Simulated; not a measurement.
Cs$_{3}$VSe$_{4}$ (space group I-43m, No. 217; a cell from a computed database, its experimental status unchecked)

```cif
data_Cs3Se4V
_chemical_formula_sum 'Cs3 V1 Se4'
_space_group_name_H-M_alt 'P 1'
_space_group_IT_number 1
_cell_length_a 7.32737
_cell_length_b 7.32737
_cell_length_c 7.32737
_cell_angle_alpha 109.471
_cell_angle_beta 109.471
_cell_angle_gamma 109.471
loop_
_space_group_symop_operation_xyz
  'x, y, z'
loop_
_atom_site_label
_atom_site_type_symbol
_atom_site_fract_x
_atom_site_fract_y
_atom_site_fract_z
_atom_site_occupancy
Cs1 Cs 0.50000 0.50000 0.00000 1
Cs2 Cs 0.00000 0.50000 0.50000 1
Cs3 Cs 0.50000 0.00000 0.50000 1
V1 V 0.00000 0.00000 0.00000 1
Se1 Se 0.31077 0.00000 0.00000 1
Se2 Se 0.00000 0.00000 0.31077 1
Se3 Se 0.00000 0.31077 0.00000 1
Se4 Se 0.68923 0.68923 0.68923 1
```

Computed with PBEsol/PAW, without spin-orbit coupling. k-mesh 6×6×6 (Γ-centred); smearing 0.05 eV (Fermi–Dirac).

* **Volume per atom**: 37.86 Å³
* **Density**: 4.20 g/cm³
* **Band gap**: 1.42 eV, direct at H
* **Electron mass (degenerate bands, along [100])**: 0.86, 1.5 mₑ
* **Hole mass (degenerate bands, along [100])**: 1.3, 1.3, 1.7 mₑ
* **Lowest conduction-band minima above the VBM**: H along ⟨100⟩ 1.42 eV
* **Total energy**: -5168.464 eV/atom (σ→0; compares only within this code and set-up)

Masses are band curvatures over ±0.01 Å⁻¹ around the edge. No phonon test of stability was made. Seeded moments were not kept for the base. The final runs are not spin-polarised.
